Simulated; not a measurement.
Take Rb in the bcc (W type) structure (space group Im-3m, No. 229; a = 5.7485 Å) as the base.

Method: r2SCAN (PAW; 500 eV plane waves; without spin-orbit coupling or spin polarisation). The mixing energy and the volume deviation are taken against relaxed bcc Rb and relaxed bcc hydrogen, a hypothetical atomic metal and not H2 molecules.

One change was made to it. Results:

```json
[
 {"quantity": "mixing energy (to 0.01 eV only: unlike meshes or grids)", "base": "–", "after": "+0.13 eV/atom"},
 {"quantity": "deviation of the volume from the linear (Vegard-type) interpolation", "base": "–", "after": "-36.9 %"},
 {"quantity": "band gap", "base": "zero", "after": "zero"}
]
```

### Question
Name the change that was made. x(H) is the fraction of Rb replaced by H; the space group is that of the ordering on the bcc lattice before relaxation.
A. x(H) = 0.75, 4 atoms, P4/mmm
B. x(H) = 0.75, 4 atoms, R-3m
C. x(H) = 0.5, 4 atoms, P4/nmm
D. x(H) = 0.75, 4 atoms, P2/m
E. x(H) = 0.5, 4 atoms, P2_1/m

### Answer
A, x(H) = 0.75, 4 atoms, P4/mmm. For comparison, the mixing energy in the other runs: x(H) = 0.5, 4 atoms, P4/nmm gives -0.95 eV/atom; x(H) = 0.5, 4 atoms, P2_1/m gives -0.91 eV/atom; x(H) = 0.75, 4 atoms, R-3m gives -0.03 eV/atom; x(H) = 0.75, 4 atoms, P2/m gives -1.10 eV/atom.

Each x is one ordered arrangement in a small cell, which overstates ordering effects compared with a random alloy. Each relaxation kept at least the symmetry of its starting cell, and some cells gained more: P4/nmm at x(H) = 0.5 ended as rocksalt (Fm-3m), and R-3m at x(H) = 0.75 as Im-3m. Stability was not tested. Negative mixing energies here don't show stability against Rb and H2 gas.
